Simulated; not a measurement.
Start of a relaxation of fluorite-type NiSi2 (0 0 1) on Si0.5Ge0.5, ordered in pairs of (001) planes (0 0 1), B on 1 of 2 substrate sites at each interface (film strained to the substrate, faces as cut), prepared with a machine-learned potential:

```xyz
48
Lattice="7.9266 0.0000 -0.0286 0.0000 3.9578 -0.0048 -2.4194 -1.3564 27.7967" Properties=species:S:1:pos:R:3 pbc="T T T"
Ge     3.9510     0.0329     4.7172
Ge    -0.0137     0.0334     4.5977
B      3.9371     2.0310     0.9963
Ge    -0.0259     1.9715     0.9051
Ge     3.9593     0.0564    10.2486
Ge    -0.0054     0.0565    10.3363
Ge     3.9450     2.0144     6.1879
Ge    -0.0212     2.0143     6.0899
B      3.9628     0.1121    15.3718
Ge     0.0292     0.1027    15.7020
Ge     3.9790     2.0407    11.7149
Ge    -0.0005     2.0398    11.8350
Si     5.7128     2.0061     1.8862
Si     2.1681     2.0075     1.8979
Si     2.0345     0.0300     3.2251
Si     5.8571     0.0304     3.2146
Si     5.9663     2.0225     7.5370
Si     1.9354     2.0227     7.5541
Si     1.9467     0.0463     8.8766
Si     5.9620     0.0467     8.8598
Si     5.9128     2.0623    13.2075
Si     2.0383     2.0584    13.2017
Si     2.2008     0.0857    14.5194
Si     5.7755     0.0838    14.5346
Ni     5.3877     0.8423    21.7854
Ni     1.4883     1.0580    21.7288
Ni    -0.5908     2.7719    19.3074
Ni     3.4153     3.2047    19.1432
Ni     5.4750     1.0124    26.5135
Ni     1.5076     0.7686    26.8521
Ni    -0.4289    -0.9938    24.1772
Ni     3.4421    -1.0878    24.1878
Si     3.4699     1.0937    20.4183
Si    -0.5177     0.8104    20.5303
Si     5.3665     2.8517    20.4743
Si     1.4946     3.0152    20.4980
Si     5.4038     2.4152    18.0921
Si     1.4702     2.8804    18.0537
Si     4.4084     0.4266    17.2687
Si     0.0887     0.8997    17.9436
Si     3.4238     0.9398    25.6022
Si    -0.4151     0.9749    25.5995
Si     5.4616    -0.9874    25.4979
Si     1.4988    -1.1852    25.7322
Si     5.4594    -1.0993    23.0234
Si     1.5067    -0.9729    23.0353
Si     3.4286     0.8990    23.0366
Si    -0.5206     0.9744    23.0282
```

The numbers are results of PBE (plane waves to 420 eV, PAW), not measurements. Scalar-relativistic, without spin–orbit coupling; the runs are not spin-polarised. Its k-point mesh 4×7×1, Fermi–Dirac width 0.05 eV.

Held fixed: cell quantities a, b, gamma; free forces relaxed under 0.04 eV/Å.

What does it relax into, and how much energy is released?

The energy falls by 3.247 eV, and the end has space group P1.

```xyz
48
Lattice="7.9265 0.0017 0.0427 0.0002 3.9533 -0.1889 -2.1717 -2.6489 27.2086" Properties=species:S:1:pos:R:3 pbc="T T T"
Ge     3.9220    -0.7269     4.4605
Ge    -0.0430    -0.7355     4.2781
B      3.9379     1.0536     0.3705
Ge    -0.0246     1.0527     0.5506
Ge     3.8845    -0.4611     9.9102
Ge    -0.0701    -0.4550    10.0193
Ge     3.9141     1.3199     5.8248
Ge    -0.0527     1.3127     5.6706
B      3.8423    -0.2094    15.2735
Ge    -0.1689    -0.2084    15.2123
Ge     3.8699     1.5852    11.2719
Ge    -0.0677     1.5928    11.4115
Si     5.6261     1.1114     1.5506
Si     2.2406     1.1101     1.5364
Si     2.0185    -0.8013     2.9773
Si     5.8389    -0.8001     2.9937
Si     5.9282     1.3862     7.1697
Si     1.8810     1.3852     7.1407
Si     1.8751    -0.5275     8.5640
Si     5.9176    -0.5266     8.5953
Si     5.7852     1.6555    12.7369
Si     1.9671     1.6577    12.7612
Si     2.1051    -0.2536    14.2214
Si     5.5568    -0.2572    14.1719
Ni     5.7491     0.0761    21.4137
Ni     1.8339     0.0725    21.3156
Ni    -0.1472     1.9281    18.7455
Ni     3.8586     1.9237    18.6459
Ni     5.7498     0.3158    26.3173
Ni     1.7706     0.3397    26.6248
Ni    -0.1074    -1.7773    24.0054
Ni     3.7037    -1.7753    24.0540
Si     3.8123     0.0084    20.0126
Si    -0.1936     0.0118    20.0881
Si     5.7885     1.9874    19.9614
Si     1.8873     1.9865    19.9183
Si     5.9369     1.8594    17.3213
Si     1.9215     1.8596    17.3420
Si     4.4381    -0.1283    17.2033
Si     0.4401    -0.1142    17.5030
Si     3.7108     0.2659    25.3033
Si    -0.1359     0.2639    25.2648
Si     5.7607    -1.7148    25.2716
Si     1.7864    -1.6972    25.4847
Si     5.7531    -1.8401    22.7714
Si     1.8209    -1.8432    22.6895
Si     3.7543     0.1396    22.6759
Si    -0.1432     0.1387    22.6413
```
